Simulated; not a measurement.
Consider ZrSiO4 (space group I4_1/amd, No. 141).

```
CELL_PARAMETERS angstrom
     -3.30815     3.30815     2.98834
      3.30815    -3.30815     2.98834
      3.30815     3.30815    -2.98834
ATOMIC_POSITIONS crystal
  O  0.13461 0.31897 0.81564
  O  0.61539 0.93103 0.68436
  O  0.24667 0.93103 0.31564
  O  0.50333 0.31897 0.18436
  O  0.68103 0.86539 0.18436
  O  0.06897 0.75333 0.68436
  O  0.06897 0.38461 0.31564
  O  0.68103 0.49667 0.81564
  Si 0.50000 0.50000 0.00000
  Si 0.25000 0.75000 0.50000
  Zr 0.75000 0.25000 0.50000
  Zr 0.00000 0.00000 0.00000
```

Cartesian axes are those of the cell as printed.

The values are results of PBEsol (PAW, no spin-orbit coupling), not measurements.

For the base:

| Quantity | Value |
|---|---|
| Shortest interatomic distance | 1.630 Å |
| Pressure | 0.00 GPa |

Perturbation: uniaxial strain ε_zz = +3.57 %, all other strain components held at zero; the atoms relax in the strained cell.

Question: Estimate the effect on the shortest interatomic distance.

Answer: The shortest interatomic distance increases by 0.019 Å, from 1.630 Å to 1.649 Å.

Question: What does the calculation give for the energy relative to the base after the change?

Answer: The energy rises by 18 meV/atom.

Question: How does this affect the pressure?

Answer: The pressure (mean of the normal stresses, compression positive) goes from zero to -8.21 GPa.

Question: Estimate the effect on the largest internal atomic displacement.

Answer: The largest internal atomic displacement amounts to 0.011 Å.

Stability against distortions was not tested.
